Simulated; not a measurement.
A structure of CdI2 on Bi2Se3 (CdI2 octahedral (1T); facing atoms over hollows or bridges; layers strained to one cell) off equilibrium:

```yaml
crystal:
  lattice:
    - [4.12556, 0.00000, 0.00000]
    - [-2.06278, 3.57284, 0.00000]
    - [0.00000, 0.00000, 31.94000]
  atoms:
    - { symbol: Se, position: [0.33333, 0.66667, 0.28178] }
    - { symbol: Bi, position: [0.66667, 0.33333, 0.33500] }
    - { symbol: Se, position: [0.00000, 0.00000, 0.39762] }
    - { symbol: Bi, position: [0.33333, 0.66667, 0.46024] }
    - { symbol: Se, position: [0.66667, 0.33333, 0.51346] }
    - { symbol: I, position: [0.00000, 0.00000, 0.61052] }
    - { symbol: Cd, position: [0.66667, 0.33333, 0.66437] }
    - { symbol: I, position: [0.33333, 0.66667, 0.71822] }
```

Calculation: PBE+D3(BJ) (plane waves to 420 eV, PAW). Scalar-relativistic, without spin–orbit coupling. Its k-point mesh 9×9×1, Fermi–Dirac width 0.01 eV. A dipole correction is on.

### Question
What forces act on the atoms (eV/Å, in the order given)?

### Answer
```json
[
 {"atom": "Se1", "Fx": "0.000", "Fy": "0.000", "Fz": "0.811"},
 {"atom": "Bi2", "Fx": "0.000", "Fy": "0.000", "Fz": "-0.479"},
 {"atom": "Se3", "Fx": "0.000", "Fy": "0.000", "Fz": "0.016"},
 {"atom": "Bi4", "Fx": "0.000", "Fy": "0.000", "Fz": "0.474"},
 {"atom": "Se5", "Fx": "0.000", "Fy": "0.000", "Fz": "-0.799"},
 {"atom": "I6", "Fx": "0.000", "Fy": "0.000", "Fz": "-0.374"},
 {"atom": "Cd7", "Fx": "0.000", "Fy": "0.000", "Fz": "-0.022"},
 {"atom": "I8", "Fx": "0.000", "Fy": "0.000", "Fz": "0.373"}
]
```
